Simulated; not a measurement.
End structure of the (100) surface of zinc-blende AlN (a metastable polymorph) in its 1x1 cell (cut with top plane N, bottom plane N), relaxed from an ideal cut (the real face may reconstruct), outermost plane spacing 1.10 Å in the ideal cut (one of several cuts of this face), with 1 N a cell over the bulk's ratio:

```xyz
11
Lattice="3.1135 0.0000 0.0000 0.0000 3.1135 0.0000 0.0000 0.0000 27.5000" Properties=species:S:1:pos:R:3 pbc="T T T"
N      0.0000     1.5567     8.3915
Al     1.5567     1.5567     9.3263
N      1.5567     0.0000    10.4542
Al     0.0000     0.0000    11.5463
N      0.0000     1.5567    12.6498
Al     1.5567     1.5567    13.7500
N      1.5567     0.0000    14.8503
Al     0.0000     0.0000    15.9536
N      0.0000     1.5567    17.0459
Al     1.5567     1.5567    18.1737
N      1.5567     0.0000    19.1085
```

Model: 11-atom slab, Al5N6, 11.0 Å thick at the start, 8x8x1 mesh, Fermi-Dirac 0.025 eV, dipole correction, single point; on the structure that PBE left under its start's symmetry; spin-polarised from one start with parallel moments (other orders not tried), ending with about 3.0 μB a cell, a value that depends on the mesh; orders that need a larger cell were not tried, no spin-orbit, no U. The slab shows no gap on its mesh. The program's check for a lower electronic state was not made.

Question: Predict the ionisation potential (bulk valence edge below the top vacuum level) from r2SCAN, at the PBE geometry and the start's symmetry.

Answer: 7.63 eV

Question: Predict the work function of the top face from r2SCAN, at the PBE geometry and the start's symmetry.

Answer: 6.30 eV
